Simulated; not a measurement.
```
CELL_PARAMETERS angstrom
      0.00158     5.59204     5.59187
      5.59150     0.00161     5.59184
      5.59113     5.59166     0.00197
ATOMIC_POSITIONS crystal
  Ga 0.99537 0.00517 0.00462
  Al 0.99638 0.99813 0.49754
  Ga 0.99731 0.49747 0.99810
  Ga 0.00178 0.50245 0.50292
  Al 0.49985 0.99989 0.99955
  Al 0.50546 0.00505 0.49520
  Al 0.50628 0.49482 0.00478
  Al 0.49803 0.49700 0.49739
  P  0.12549 0.12459 0.12552
  As 0.12591 0.12365 0.62383
  As 0.12677 0.62460 0.12425
  P  0.12543 0.62570 0.62472
  P  0.62421 0.12490 0.12502
  P  0.62481 0.12521 0.62554
  P  0.62425 0.62569 0.12544
  As 0.62268 0.62569 0.62558
```

The mixing enthalpy is taken against the end members in the zinc blende type, relaxed in the same cell and mesh.

Values marked by level come from PBE (plane waves to 420 eV, PAW); HSE06 (plane waves to 420 eV, PAW). Geometries and values that name no level are of the first. Scalar-relativistic, without spin–orbit coupling; PBE gaps are too small against experiment. Its k-point mesh 4×4×4, Fermi–Dirac width 0.01 eV. HSE06 ran on meshes of its own (3×3×3); its edges and gaps are taken over the mesh and over extra points off it, mostly where PBE has its edges.

Question: Give the composition and order of this alloy cell, and its volume, bond lengths, mixing enthalpy and gap.

Answer: A 16-atom cell of (Al,Ga)(P,As) started in the zinc blende structure, site fractions Al 0.625, Ga 0.375, P 0.625, As 0.375, short-range order -0.07 among the nearest mixed sites (0 is random, a negative value favours unlike neighbours), space group P1 at the end.
The volume per atom is 21.84 Å³. The Al–P bonds (within 1.22 times the sum of covalent radii) comes out as 2.402 Å on average, from 2.387 to 2.421 (14) and the Ga–P bonds (within 1.22 times the sum of covalent radii) is 2.399 Å on average, from 2.381 to 2.411 (6). The As–Ga bonds (within 1.22 times the sum of covalent radii) is 2.454 Å on average, from 2.445 to 2.472 (6), the Al–As bonds (within 1.22 times the sum of covalent radii) is 2.454 Å on average, from 2.449 to 2.464 (6) and the mixing enthalpy per site of the first mixed sublattice is 16 meV. The departure of the mean lattice parameter from Vegard's line is under 0.15 %, inside the noise of the relaxations and the PBE gap over the mesh and listed points off it is 1.28 eV. The HSE06 gap (3×3×3 mesh) is 1.99 eV.
